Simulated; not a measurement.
Surface energy of the (31-43) surface of hcp Ti in its 1x1 cell, outermost plane spacing 0.11 Å in the ideal cut, worked from total energies, which count from the potentials' own zero.

All values below come from PBE (plane waves to 420 eV, PAW).

Set-up: 34 atoms, 10.4 Å thick at the start (thin: gaps and levels are the slab's own); mesh 7x4x1; 0.1 eV smearing; dipole correction on; all atoms relaxed; start symmetry kept, larger cells not searched; no spin, no spin-orbit, no U.

| quantity | value |
|---|---|
| slab, Ti34 | -84974.9963 eV |
| bulk cell, Ti2, on the slab's in-plane mesh | -4999.3312 eV |
| area of one face | 54.151 Å² |

What surface energy follows, as the mean over the slab's two faces?

the slab holds N = 17 bulk cells, so E(slab) − N·E(bulk) = 13.633 eV. Divided by 2A = 108.30 Å² this is 125.9 meV/Å², and with 1 eV/Å² = 16.02 J/m², γ = 2.02 J/m².
